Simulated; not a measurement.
Take InP in the zinc blende structure (space group F-43m, No. 216; a = 5.960 Å) as the base. Axes: x, y, z lie along the cube axes.

Computed with PBE, PAW, 420 eV (spin-orbit coupling left out).

Base values:

| Quantity | Result |
|---|---|
| Shortest interatomic distance | 2.581 Å |

The change: tensile biaxial strain of 1.67 % in the plane normal to [111], as in epitaxy on a mismatched substrate; the out-of-plane cell vector and the atoms relax.

How does this affect the shortest interatomic distance?

The shortest interatomic distance grows by 0.0037 Å, from 2.581 Å to 2.584 Å.

How does this affect the ratio −ε⊥/ε∥?

The ratio −ε⊥/ε∥ amounts to 0.54.

Whether these cells are dynamically stable was not tested.
